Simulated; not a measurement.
Start from Bi2Te3 in the Bi2Te3 type structure (space group R-3m, No. 166).

```xyz
5
Lattice="2.1936 1.2665 10.0953 -2.1936 1.2665 10.0953 0.0000 -2.5329 10.0953" Properties=species:S:1:pos:R:3 pbc="T T T"
Bi     0.0000     0.0000    12.1187
Bi     0.0000     0.0000    18.1671
Te     0.0000     0.0000     0.0000
Te     0.0000     0.0000     6.3402
Te     0.0000     0.0000    23.9456
```

Cartesian axes are those of the cell as printed.

Computed with Kohn–Sham DFT with the PBE-D3(BJ) functional, run with PAW and 420 eV plane waves, scalar-relativistic without spin-orbit coupling.

One thing is altered: a pure shear with ε_xz = ε_zx = -0.0095, atoms relaxed at fixed cell.

Task: How does this affect the largest internal atomic displacement?

Result: The largest internal atomic displacement is 0.040 Å.

Task: Estimate the effect on the valley order.

Result: The valley order (the lowest conduction-band minima on the path, energy above the VBM, named in the base's zone) is Γ 0.25 eV; L (0, 0, 1/2) 0.56 eV; L (1/2, 0, 0) 0.56 eV; L (0, 1/2, 0) 0.57 eV.

Spin-orbit coupling, missing from the scalar runs, can matter with Bi and Te. The levels and masses belong to the bands next to the band gap. The cells carry an imposed strain or load. Whether these cells are dynamically stable was not tested.
